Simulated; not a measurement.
## Effect of Mg on a Si site (antisite), symmetric start on Mg2Si

Consider a 24-atom supercell of Mg2Si (space group Fm-3m, No. 225; a = 6.364 Å) at its relaxed geometry.

Modification: one Si atom is replaced by Mg, atoms relaxed at fixed cell.

All numbers come from PBE, PAW, 420 eV (no spin-orbit coupling), earlier PAW set. Settings: 4×4×4 k-points, 0.01 eV Fermi–Dirac smearing.

The pressure goes from zero to 1.7 GPa and the gap of the supercell changes from 0.22 eV to zero. The energy gained by relaxation comes out as 0.15 eV and the largest displacement of a host atom from its site in the perfect cell amounts to 0.09 Å. The mean distance from the defect site to its nearest host atoms increases by 0.16 bohr (5.21 bohr → 5.37 bohr).

The cell is small, so the values are those of an ordered compound at a high defect concentration; dilute-limit values will differ. The mesh was chosen for an insulator and is coarse for the gapless case. The defect started on the symmetric site and kept its symmetry, so it may sit on a saddle. Starting moments died away, wholly or in part, for Mg on a Si site (antisite); another magnetic solution may exist. The defect cell is spin-polarised and ends with 0.0 μB. The small gap of Mg2Si can change with the level of theory.
